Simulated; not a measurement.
Start of a relaxation of bcc Mo (1 1 0) on monoclinic HfO2 (0 1 0) (film strained to the substrate, started from cuts of the bulks and a machine-learned relaxation), prepared with a machine-learned potential:

```
CELL_PARAMETERS angstrom
      5.35245     0.00000    -0.00087
      0.86626     5.08831     0.00325
     -2.16282     0.44374    29.53443
ATOMIC_POSITIONS crystal
  Hf 0.32913 0.28147 0.05533
  Hf 0.79148 0.71006 0.20676
  Hf 0.25865 0.70656 0.13590
  Hf 0.84239 0.27209 0.11761
  O  0.19792 0.03563 0.09405
  O  0.90951 0.92195 0.15614
  O  0.42481 0.91854 0.18474
  O  0.68197 0.09439 0.06481
  O  0.09700 0.43310 0.17334
  O  0.03615 0.52049 0.08536
  O  0.50705 0.54339 0.08862
  O  0.59911 0.43477 0.17062
  Hf 0.38823 0.25707 0.22256
  Hf 0.86465 0.69277 0.38207
  Hf 0.33457 0.69855 0.30974
  Hf 0.91774 0.25176 0.29486
  O  0.26329 0.04635 0.27206
  O  0.98862 0.90346 0.33242
  O  0.49871 0.90257 0.35940
  O  0.75338 0.04741 0.24521
  O  0.17313 0.41897 0.34689
  O  0.07949 0.53089 0.25752
  O  0.58140 0.52972 0.25981
  O  0.67126 0.42018 0.34487
  Hf 0.46173 0.24033 0.39777
  Hf 0.93296 0.66575 0.54953
  Hf 0.41648 0.67874 0.48724
  Hf 0.99726 0.24233 0.46862
  O  0.34525 0.02714 0.44826
  O  0.06123 0.91255 0.51054
  O  0.57988 0.85585 0.53934
  O  0.82890 0.03117 0.41989
  O  0.22340 0.42769 0.51908
  O  0.15590 0.51604 0.43101
  O  0.65465 0.51444 0.43409
  O  0.75261 0.40573 0.51624
  Mo 0.26407 0.78157 0.64803
  Mo 0.76162 0.78351 0.64949
  Mo 0.01634 0.28111 0.64751
  Mo 0.51702 0.28560 0.64839
  Mo 0.92435 0.02512 0.72337
  Mo 0.42304 0.02580 0.72333
  Mo 0.67393 0.52423 0.72355
  Mo 0.17392 0.52410 0.72307
  Mo 0.58245 0.26661 0.80204
  Mo 0.08308 0.26685 0.80204
  Mo 0.33285 0.76671 0.80191
  Mo 0.83288 0.76650 0.80203
  Mo 0.24128 0.50956 0.88068
  Mo 0.73816 0.50923 0.88082
  Mo 0.98880 0.00781 0.88019
  Mo 0.49063 0.00805 0.88105
  Mo 0.89572 0.75093 0.95536
  Mo 0.39579 0.75001 0.95667
  Mo 0.64261 0.25042 0.95668
  Mo 0.13916 0.24950 0.95369
```

Method: PBE (plane waves to 420 eV, PAW). Scalar-relativistic, without spin–orbit coupling; the runs are not spin-polarised. Its k-point mesh 5×5×1, Fermi–Dirac width 0.05 eV.

Held fixed: cell quantities a, b, gamma; free forces relaxed under 0.04 eV/Å.

**Question.** What does it relax into, and how much energy is released?

**Answer.** The energy falls by 3.892 eV, and the end has space group P1.

```
CELL_PARAMETERS angstrom
      5.35125     0.00131    -0.11336
      0.86726     5.08722     0.09701
     -2.78299     1.09335    28.99279
ATOMIC_POSITIONS crystal
  Hf 0.26766 0.36828 0.04612
  Hf 0.79210 0.74907 0.20372
  Hf 0.24467 0.76074 0.12979
  Hf 0.82623 0.33791 0.11290
  O  0.17422 0.10372 0.08885
  O  0.88279 0.96921 0.14837
  O  0.41156 0.95981 0.18230
  O  0.65872 0.18591 0.04228
  O  0.08037 0.47569 0.16783
  O  0.99848 0.59965 0.07712
  O  0.48612 0.58669 0.08312
  O  0.58722 0.48039 0.16726
  Hf 0.39212 0.29215 0.21999
  Hf 0.91892 0.68659 0.38437
  Hf 0.36859 0.70988 0.30996
  Hf 0.94243 0.26892 0.29440
  O  0.29052 0.06929 0.27243
  O  0.02053 0.90952 0.33195
  O  0.54216 0.90057 0.36225
  O  0.76906 0.07831 0.24209
  O  0.20963 0.42164 0.34925
  O  0.10138 0.55718 0.25514
  O  0.60404 0.55640 0.25876
  O  0.70702 0.42236 0.34563
  Hf 0.51897 0.22971 0.40063
  Hf 0.04365 0.61062 0.55826
  Hf 0.48476 0.64096 0.49143
  Hf 0.06655 0.21793 0.47459
  O  0.42806 0.00953 0.45595
  O  0.13783 0.87563 0.51572
  O  0.65285 0.79370 0.56208
  O  0.89934 0.01857 0.42217
  O  0.31278 0.37937 0.52726
  O  0.23070 0.50310 0.43657
  O  0.72386 0.49827 0.43708
  O  0.82500 0.39273 0.52119
  Mo 0.18051 0.79457 0.64974
  Mo 0.65178 0.80447 0.62734
  Mo 0.91965 0.28522 0.64945
  Mo 0.42429 0.29362 0.64807
  Mo 0.85183 0.01491 0.72367
  Mo 0.36007 0.01277 0.72398
  Mo 0.60074 0.51981 0.72412
  Mo 0.09235 0.52028 0.72299
  Mo 0.52922 0.24204 0.80148
  Mo 0.03139 0.23907 0.80164
  Mo 0.28028 0.74130 0.80270
  Mo 0.78242 0.73833 0.80285
  Mo 0.21928 0.46012 0.88135
  Mo 0.71088 0.46056 0.88022
  Mo 0.95159 0.96759 0.88037
  Mo 0.45987 0.96541 0.88069
  Mo 0.88736 0.68662 0.95627
  Mo 0.39205 0.69504 0.95490
  Mo 0.65995 0.17572 0.97700
  Mo 0.13118 0.18569 0.95460
```
